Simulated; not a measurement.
# Pulling apart fcc Pt on a (311) plane

A periodic column of 11 atoms of fcc Pt on a (311) plane, 13.2 Å high with a cross-section of 13.07 Å², is opened rigidly by δ between two planes (Pt and Pt) that lie 1.20 Å apart in the crystal; no atom relaxes. E is the energy per area over the closed crystal. It reaches 3.88 J/m² at δ = 3.5 Å and 3.914 J/m² at 7 Å, which is taken as W, the work of separation into unrelaxed faces. Rose's binding relation, made for metals, has E = W·[1 - (1 + t)·exp(-t)] with t = δ/λ, so each row gives a t, and t should be a line through zero in δ. At large t a small error in W moves t much: 1 % in W is about 0.05 at t = 3. Level of theory: PBE (plane waves to 420 eV, PAW). All rows share a 15×9×4 k mesh and Fermi-Dirac smearing of 0.1 eV (energies taken to zero smearing), without spin polarisation or spin-orbit coupling.

| δ (Å) | t | E (J/m²) |
|---|---|---|
| 0.30 | 0.54 | 0.402 |
| 0.45 | 0.81 | 0.762 |
| 0.60 | 1.08 | 1.147 |
| 0.80 | 1.44 | 1.647 |
| 1.00 | 1.80 | 2.100 |
| 1.70 | ? | ? |

Task: Fit t against δ with a straight line, and predict the withheld value at δ = 1.70.

Result: With u = δ - 0.63, the rows have u = -0.33000, -0.18000, -0.03000, 0.17000, 0.37000. Means: u 0, t 1.134. About the means, the sum of products is 0.55440 and the sum of squares of u is 0.30800; the slope is their ratio. Least squares gives t = 1.134 + 1.800·u. Residuals (row less fit): 0.000, 0.000, 0.000, 0.000, 0.000; standard error 0.000 (degrees of freedom: 3). The slope gives λ = 0.56 Å, and the line's value at δ = 0 is 0.00, where the relation has zero. The relation's largest opening stress is W/(e·λ) = 3.914/(2.718 × 0.56) × 10 = 26 GPa; the steepest step between computed openings has 26 GPa. At the withheld row, u = 1.07000, so t = 1.134 + 1.800 × 1.07000 = 3.060. The calculation gives 3.11, 0.050 above the prediction (1.9 % of the range of t in the table). The row lies outside the fitted rows, so this is an extrapolation.

 Openings of 0.15, 1.3, 2.2 and 2.8 Å were run too and aren't shown. Only series are tabulated where E rises all the way to W of 0.6 J/m² or more and the shown t lie near a line through zero, so the table doesn't show how often the relation holds.

In energy, the predicted t means E = 3.914 × [1 - (1 + 3.06)·exp(-3.06)] = 3.17 J/m², against 3.20 J/m² from the run.

Each row is one calculation, so residuals can be the form's limits or numerical noise.
